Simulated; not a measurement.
Base system: Cd in the hcp (Mg type) structure (space group P6_3/mmc, No. 194; relaxed with 0.1 eV smearing).

```
CELL_PARAMETERS angstrom
      3.02943     0.00000     0.00000
     -1.51472     2.62357     0.00000
      0.00000     0.00000     5.75892
ATOMIC_POSITIONS crystal
  Cd 0.66667 0.33333 0.75000
  Cd 0.33333 0.66667 0.25000
```

Cartesian axes are those of the cell as printed.

The values are results of an electronic-structure code, PBE, PAW, cutoff 420 eV, spin-orbit coupling left out, not measurements.

Strains are applied to the cell and any free atomic positions relax.

One change was made to it. Results:

The energy grows by 1.4 meV/atom; the pressure (mean of the normal stresses, compression positive) goes from zero to 0.8 GPa.

Name the change that was made.
A. uniaxial strain ε_xx = −2.50 %
B. uniaxial strain ε_xx = +2.00 %
C. uniaxial strain ε_xx = +0.50 %
D. uniaxial strain ε_xx = −1.50 %

D, uniaxial strain ε_xx = −1.50 %. For comparison, the pressure in the other runs: uniaxial strain ε_xx = +0.50 % gives -0.2 GPa; uniaxial strain ε_xx = +2.00 % gives -0.8 GPa; uniaxial strain ε_xx = −2.50 % gives 1.5 GPa.

Whether these cells are dynamically stable was not tested.
